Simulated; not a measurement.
Total g(r) from a molecular-dynamics run [in the run: mean pressure -0.7 GPa against a target of 0; Γ point only, which a denser mesh shifts by 0.0 GPa in pressure and 0.01 eV/Å in forces]. All values below come from PBE (plane waves, PAW).

| r (Å) | g(r) |
|---|---|
| 1.02 | 0.00 |
| 1.14 | 0.00 |
| 1.26 | 0.00 |
| 1.38 | 0.00 |
| 1.50 | 0.00 |
| 1.62 | 0.00 |
| 1.74 | 0.02 |
| 1.86 | 0.55 |
| 1.98 | 1.51 |
| 2.10 | 1.38 |
| 2.22 | 0.96 |
| 2.34 | 0.57 |
| 2.46 | 0.51 |
| 2.58 | 0.76 |
| 2.70 | 1.23 |
| 2.82 | 1.72 |
| 2.94 | 2.01 |
| 3.06 | 1.89 |
| 3.18 | 1.44 |
| 3.30 | 1.10 |
| 3.42 | 0.84 |
| 3.54 | 0.74 |
| 3.66 | 0.69 |
| 3.78 | 0.61 |
| 3.90 | 0.56 |
| 4.02 | 0.61 |
| 4.14 | 0.70 |

Task: Which system gave this curve?
(A) Si2Mo, liquid, 2488 K (no melting point cited, so perhaps supercooled)
(B) WSi2 (C11b type), crystal, 300 K, 1.9 GPa
(C) Si7Ge, liquid, 1824 K
(D) KZnF3 (cubic perovskite), crystal, 808 K

Result: D, KZnF3 (cubic perovskite), crystal, 808 K
